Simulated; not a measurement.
Starting geometry of a relaxation of a model of amorphous Bi44, as a machine-learned potential (CHGNet) left it. It is a model cell: composition and starting density were chosen by hand, and all elements were melted together.

```
CELL_PARAMETERS angstrom
     11.64227     0.00000     0.00000
      0.00000    11.64227     0.00000
      0.00000     0.00000    11.64227
ATOMIC_POSITIONS crystal
  Bi 0.21354 0.57360 0.44986
  Bi 0.52842 0.67610 0.92473
  Bi 0.36151 0.75431 0.72689
  Bi 0.24928 0.77921 0.15966
  Bi 0.13486 0.62585 0.82599
  Bi 0.32680 0.46453 0.67597
  Bi 0.01026 0.26842 0.87286
  Bi 0.66858 0.68539 0.18132
  Bi 0.98235 0.67253 0.19561
  Bi 0.23666 0.26701 0.02001
  Bi 0.58205 0.49019 0.55370
  Bi 0.50599 0.96060 0.39332
  Bi 0.76597 0.10830 0.85416
  Bi 0.14339 0.21353 0.41591
  Bi 0.04684 0.91173 0.68930
  Bi 0.75859 0.66081 0.75686
  Bi 0.43846 0.69542 0.34348
  Bi 0.79329 0.56189 0.39012
  Bi 0.53477 0.22268 0.46666
  Bi 0.96056 0.32744 0.61120
  Bi 0.27704 0.06915 0.22256
  Bi 0.21615 0.95379 0.48189
  Bi 0.41992 0.41943 0.31500
  Bi 0.78716 0.28885 0.39528
  Bi 0.98730 0.06291 0.18190
  Bi 0.87103 0.31092 0.13206
  Bi 0.46075 0.31443 0.87024
  Bi 0.51625 0.98546 0.74816
  Bi 0.98026 0.60307 0.58879
  Bi 0.71383 0.36383 0.76167
  Bi 0.44800 0.93901 0.03532
  Bi 0.04358 0.87449 0.98368
  Bi 0.77354 0.85224 0.95020
  Bi 0.67595 0.85192 0.57711
  Bi 0.31410 0.19033 0.63091
  Bi 0.61063 0.16168 0.08067
  Bi 0.29390 0.54035 0.03442
  Bi 0.11179 0.42697 0.23893
  Bi 0.96428 0.87812 0.38089
  Bi 0.73272 0.95728 0.22695
  Bi 0.58258 0.43330 0.09759
  Bi 0.85102 0.05643 0.57948
  Bi 0.91120 0.51252 0.94911
  Bi 0.25550 0.99799 0.84929
```

These are PBE, scalar-relativistic without spin-orbit coupling (plane waves to 420 eV, PAW) values and carry that method's errors. Sampling: one k-point at (1/4, 1/4, 1/4); Fermi-Dirac width 0.1 eV; no spin polarisation. One k-point is coarse where levels lie close to the Fermi energy, as here: forces can move by some tenths of an eV/Å on a denser mesh. The cell may change its volume and shape.

Bonds are counted up to Bi-Bi 3.66 Å.

What does the relaxation do?

The energy falls by 99 meV/atom in 33 steps, and the largest force component goes from 0.70 to 0.022 eV/Å. Self-consistency was reached. The volume changes by -2.2 %, to 1542.9 Å³ (the energy change holds a step of up to some meV/atom where a fresh plane-wave basis is taken at the new cell). Stress components of up to 0.1 GPa stay. Mean coordination at one set of cut-offs (metal atoms count anions alone where O, N, F or Cl are present): Bi 5.73 to 6.18.

How do the atoms move (Å, apart from the cell's own change and a common shift)?


```csv
atom,dx,dy,dz
Bi35,1.00,-1.39,1.18
Bi21,1.29,1.16,-0.76
Bi28,0.70,-1.37,-0.34
Bi17,-0.94,-0.05,1.18
Bi25,1.33,0.37,0.03
Bi34,-0.32,-0.30,-1.30
Bi32,-0.08,-1.24,0.41
Bi36,0.06,-0.41,-1.22
Bi1,-0.98,-0.50,0.41
Bi39,-0.11,0.99,-0.44
Bi29,-0.20,0.80,0.62
Bi13,0.45,-0.66,-0.63
Bi42,-0.72,0.32,-0.58
Bi43,-0.37,0.11,0.86
Bi5,-0.08,-0.81,0.26
Bi11,-0.15,0.82,0.11
Bi15,-0.35,0.45,-0.61
Bi26,0.07,-0.73,-0.38
Bi16,-0.08,-0.67,0.47
Bi40,-0.22,0.68,-0.35
Bi4,0.16,0.31,0.68
Bi9,0.06,0.21,0.72
Bi41,0.21,-0.01,0.71
Bi12,-0.28,0.52,-0.38
Bi3,-0.51,-0.25,0.35
Bi14,0.62,0.13,0.20
Bi30,-0.06,-0.48,-0.46
Bi7,-0.46,0.41,-0.15
Bi38,0.02,0.13,-0.61
Bi19,-0.02,0.60,0.12
Bi20,0.19,-0.19,-0.53
Bi27,0.34,0.45,0.13
Bi44,-0.49,-0.10,0.18
Bi10,0.01,0.02,-0.49
Bi37,0.14,0.24,0.40
Bi24,-0.16,0.10,-0.45
Bi22,0.34,0.23,0.20
Bi23,-0.32,0.23,0.00
Bi31,-0.27,-0.17,0.00
Bi18,0.10,0.20,0.21
Bi8,0.26,0.13,0.04
Bi2,-0.15,-0.24,0.09
Bi33,-0.06,-0.03,0.26
Bi6,0.00,-0.01,-0.16
```
